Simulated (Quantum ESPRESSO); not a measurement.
# Worked example: self-consistent single point of TiTc (P4mm, 2 atoms in the cell) in Quantum ESPRESSO

Level of theory: PBEsol, GBRV 1.5 ultrasoft (PBESOL) pseudopotentials (plane waves; Quantum ESPRESSO 7.5).

The input file:

```fortran
&control
  calculation = 'scf',
  prefix = 'pwscf',
  outdir = './out',
  pseudo_dir = './',
  tprnfor = .true.,
  tstress = .true.,
/
&system
  ibrav = 0,
  nat = 2,
  ntyp = 2,
  ecutwfc = 50,
  ecutrho = 400,
  occupations = 'smearing',
  smearing = 'fd',
  degauss = 0.0073499,
/
&electrons
  conv_thr = 1.0d-9,
  mixing_beta = 0.3,
/
ATOMIC_SPECIES
Ti    47.8670  ti_pbesol_v1.4.uspp.F.UPF
Tc    97.9072  tc_pbesol_v1.uspp.F.UPF
ATOMIC_POSITIONS alat
Ti    0.50000000    0.50000000    0.51611000
Tc    0.00000000    0.00000000    0.00000000
K_POINTS automatic
7 7 7  0 0 0
CELL_PARAMETERS angstrom
   3.10375300     0.00000000     0.00000000
   0.00000000     3.10375300     0.00000000
   0.00000000     0.00000000     3.10375300
```

The program printed (abridged):

```
     Message from routine setup:
     using ibrav=0 with symmetry is DISCOURAGED, use correct ibrav instead
     G-vector sticks info
     --------------------
     sticks:   dense  smooth     PW     G-vecs:    dense   smooth      PW
     Sum        1093     553    177                27201     9771    1647

     bravais-lattice index     =            0
     lattice parameter (alat)  =       5.8652  a.u.
     unit-cell volume          =     201.7707 (a.u.)^3
     number of atoms/cell      =            2
     number of atomic types    =            2
     number of electrons       =        27.00
     number of Kohn-Sham states=           18
     kinetic-energy cutoff     =      50.0000  Ry
     charge density cutoff     =     400.0000  Ry
     scf convergence threshold =      1.0E-09
     mixing beta               =       0.3000
     number of iterations used =            8  plain     mixing
     Exchange-correlation= SLA  PW   PSX  PSC
                           (   1   4  10   8   0   0   0)

     crystal axes: (cart. coord. in units of alat)
               a(1) = (   1.000000   0.000000   0.000000 )
               a(2) = (   0.000000   1.000000   0.000000 )
               a(3) = (   0.000000   0.000000   1.000000 )

     reciprocal axes: (cart. coord. in units 2 pi/alat)
               b(1) = (  1.000000  0.000000  0.000000 )
               b(2) = (  0.000000  1.000000  0.000000 )
               b(3) = (  0.000000  0.000000  1.000000 )

     ./ti_pbesol_v1.4.uspp.F.UPF
     Pseudo is Ultrasoft + core correction, Zval = 12.0
     Using radial grid of  851 points,  6 beta functions with:
     Q(r) pseudized with  6 coefficients,  rinner =    1.000   1.000   1.000
                                                       1.000   1.000

     ./tc_pbesol_v1.uspp.F.UPF
     Pseudo is Ultrasoft + core correction, Zval = 15.0
     Using radial grid of  965 points,  6 beta functions with:
     Q(r) pseudized with  8 coefficients,  rinner =    1.300   1.300   1.300
                                                       1.300   1.300

     atomic species   valence    mass     pseudopotential
     Ti               12.00    47.86700     Ti( 1.00)
     Tc               15.00    97.90720     Tc( 1.00)

      8 Sym. Ops. (no inversion) found

   Cartesian axes

     site n.     atom                  positions (alat units)
         1        Ti     tau(   1) = (   0.5000000   0.5000000   0.5161100  )
         2        Tc     tau(   2) = (   0.0000000   0.0000000   0.0000000  )

     number of k points=    40  Fermi-Dirac smearing, width (Ry)=  0.0073
                       cart. coord. in units 2pi/alat
        k(    1) = (   0.0000000   0.0000000   0.0000000), wk =   0.0058309
        k(    2) = (   0.0000000   0.0000000   0.1428571), wk =   0.0116618
        k(    3) = (   0.0000000   0.0000000   0.2857143), wk =   0.0116618
   [... 37 lines left out ...]

     Dense  grid:    27201 G-vectors     FFT dimensions: (  40,  40,  40)

     Smooth grid:     9771 G-vectors     FFT dimensions: (  27,  27,  27)

     Initial potential from superposition of free atoms

     starting charge      24.9999, renormalised to      27.0000

     negative rho (up, down):  1.368E-01 0.000E+00

     Self-consistent Calculation

     iteration #  1     ecut=    50.00 Ry     beta= 0.30
     Davidson diagonalization with overlap
     ethr =  1.00E-02,  avg # of iterations =  2.1

     negative rho (up, down):  1.374E-01 0.000E+00

     total energy              =    -292.71271815 Ry
     estimated scf accuracy    <       3.72340628 Ry

     iteration #  2     ecut=    50.00 Ry     beta= 0.30
     Davidson diagonalization with overlap
     ethr =  1.00E-02,  avg # of iterations =  3.0

     negative rho (up, down):  1.345E-01 0.000E+00

     total energy              =    -293.25284477 Ry
     estimated scf accuracy    <       1.84396694 Ry

     iteration #  3     ecut=    50.00 Ry     beta= 0.30
     Davidson diagonalization with overlap
     ethr =  6.83E-03,  avg # of iterations =  1.4

     negative rho (up, down):  1.326E-01 0.000E+00

     total energy              =    -293.30935110 Ry
     estimated scf accuracy    <       0.18082268 Ry

   [... 12 blocks of this kind left out ...]

     iteration # 16     ecut=    50.00 Ry     beta= 0.30
     Davidson diagonalization with overlap
     ethr =  7.80E-11,  avg # of iterations =  1.2

     negative rho (up, down):  1.312E-01 0.000E+00

     total energy              =    -293.40158374 Ry
     estimated scf accuracy    <       0.00000001 Ry

     iteration # 17     ecut=    50.00 Ry     beta= 0.30
     Davidson diagonalization with overlap
     ethr =  5.32E-11,  avg # of iterations =  3.0

     negative rho (up, down):  1.312E-01 0.000E+00

     End of self-consistent calculation

          k = 0.0000 0.0000 0.0000 (  1213 PWs)   bands (ev):

   -47.8173 -37.7999 -19.8332 -19.8332 -19.8330 -14.0557 -14.0543 -14.0543
    11.7504  14.2043  14.2162  17.9546  17.9699  17.9699  20.7428  20.7720
    22.4811  22.4811

          k = 0.0000 0.0000 0.1429 (  1217 PWs)   bands (ev):

   -47.8141 -37.7974 -19.8668 -19.8266 -19.8266 -14.1023 -14.0575 -14.0575
    12.1655  14.4136  14.5258  17.9069  17.9069  18.1084  20.3576  20.8884
    21.7364  21.7364

   [... 38 blocks of this kind left out ...]

     the Fermi energy is    18.1783 ev

!    total energy              =    -293.40158374 Ry
     estimated scf accuracy    <          1.2E-10 Ry
     smearing contrib. (-TS)   =      -0.00480645 Ry
     internal energy E=F+TS    =    -293.39677729 Ry

     The total energy is F=E-TS. E is the sum of the following terms:
     one-electron contribution =     -61.43397080 Ry
     hartree contribution      =      45.56082049 Ry
     xc contribution           =     -49.83243705 Ry
     ewald contribution        =    -227.69118994 Ry

     convergence has been achieved in  17 iterations

     negative rho (up, down):  1.312E-01 0.000E+00

     Forces acting on atoms (cartesian axes, Ry/au):

     atom    1 type  1   force =     0.00000000    0.00000000   -0.01432507
     atom    2 type  2   force =     0.00000000    0.00000000    0.01432507

     Total force =     0.020259     Total SCF correction =     0.000011

     negative rho (up, down):  1.312E-01 0.000E+00
          total   stress  (Ry/bohr**3)                   (kbar)     P=      -71.55
  -0.00048041   0.00000000   0.00000000          -70.67        0.00        0.00
   0.00000000  -0.00048041   0.00000000            0.00      -70.67        0.00
   0.00000000   0.00000000  -0.00049826            0.00        0.00      -73.30

   JOB DONE.
```

The run converged in 17 iterations.

The starting cell comes from a database of computed structures (which also holds hypothetical and non-ambient phases and stackings), without a prior relaxation at this level. Its lattice was rescaled by up to half a per cent. One atom was moved a little off its site on purpose. Spin polarisation is off. With a pressure of about -7 GPa the cell is away from its equilibrium volume at this level.

Cost on one core of a shared machine: roughly 30 s.
